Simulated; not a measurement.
The parent structure is InP in the zinc blende structure (space group F-43m, No. 216; a = 5.960 Å). Axes: x, y, z lie along the cube axes.

(Cell as relaxed with PBE.)

Levels (PAW, earlier PAW set): PBE (420 eV, no spin-orbit coupling); r2SCAN (500 eV, scalar-relativistic without spin-orbit coupling).

Each level relaxes its own structure.

```
base                      PBE    r2SCAN
-------------------  --------  --------
volume per atom      26.46 Å³  25.77 Å³
lattice parameter a  596.0 pm  590.7 pm
band gap              0.44 eV   1.02 eV
```

Modification: uniaxial stress, 3 GPa tension along x; all other stress components relax to zero.

```csv
quantity,PBE,r2SCAN
band gap,0.22 eV,…
secant Young's modulus along x,60 GPa,…
```

**Question.** Predict the r2SCAN column.

**Answer.** 
- band gap, r2SCAN: 0.82 eV
- secant Young's modulus along x, r2SCAN: 66 GPa

PBE's band gap lies 0.595 eV below r2SCAN's; PBE's secant Young's modulus along x lies 5.8 GPa below r2SCAN's. Neither level is exact; r2SCAN is the comparison here, not a measurement.

Load acts through the strain it causes; cell and atoms are relaxed under it. Beyond what the load breaks, stability against distortions was not tested. A zero or small gap of InP under uniaxial stress, 3 GPa tension along x can be the functional's error rather than a property of the material.
